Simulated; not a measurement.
```
CELL_PARAMETERS angstrom
      3.65580     0.00000     0.00000
     -1.82790     3.16602     0.00000
      0.00000     0.00000    71.98656
ATOMIC_POSITIONS crystal
  Be 0.00000 0.00000 0.00019
  Se 0.00000 0.00000 0.03146
  Be 0.66667 0.33333 0.04190
  Se 0.66667 0.33333 0.07302
  Be 0.33333 0.66667 0.08343
  Se 0.33333 0.66667 0.11457
  Be 0.00000 0.00000 0.12498
  Se 0.00000 0.00000 0.15612
  Be 0.66667 0.33333 0.16653
  Se 0.66667 0.33333 0.19766
  Be 0.33333 0.66667 0.20814
  Se 0.33333 0.66667 0.23943
  Be 0.66667 0.33333 0.24994
  Se 0.66667 0.33333 0.28122
  Be 0.33333 0.66667 0.29173
  Se 0.33333 0.66667 0.32300
  Be 0.66667 0.33333 0.33352
  Se 0.66667 0.33333 0.36479
  Be 0.33333 0.66667 0.37524
  Se 0.33333 0.66667 0.40636
  Be 0.00000 0.00000 0.41677
  Se 0.00000 0.00000 0.44791
  Be 0.66667 0.33333 0.45832
  Se 0.66667 0.33333 0.48946
  Be 0.33333 0.66667 0.49986
  Se 0.33333 0.66667 0.53100
  Be 0.00000 0.00000 0.54147
  Se 0.00000 0.00000 0.57276
  Be 0.33333 0.66667 0.58328
  Se 0.33333 0.66667 0.61455
  Be 0.00000 0.00000 0.62506
  Se 0.00000 0.00000 0.65634
  Be 0.33333 0.66667 0.66685
  Se 0.33333 0.66667 0.69812
  Be 0.00000 0.00000 0.70857
  Se 0.00000 0.00000 0.73969
  Be 0.66667 0.33333 0.75010
  Se 0.66667 0.33333 0.78124
  Be 0.33333 0.66667 0.79165
  Se 0.33333 0.66667 0.82279
  Be 0.00000 0.00000 0.83319
  Se 0.00000 0.00000 0.86433
  Be 0.66667 0.33333 0.87480
  Se 0.66667 0.33333 0.90610
  Be 0.00000 0.00000 0.91661
  Se 0.00000 0.00000 0.94788
  Be 0.66667 0.33333 0.95840
  Se 0.66667 0.33333 0.98967
```

All values below come from PBE (plane waves to 420 eV, PAW). Spin–orbit coupling is left out; PBE gaps are too small against experiment. Its k-point mesh 9×9×1, Fermi–Dirac width 0.01 eV.

Q: Which polytype is this, and how does it compare with the cubic form?

A: BeSe 24R (hcccchhh), stacking ACBACBCBCBACBABABACBACAC, hexagonality 50 %, space group R3m (a stacking that need not occur in nature); +2.9 meV/atom against 3C, layer spacing over a = 0.8205 (ideal 0.8165).
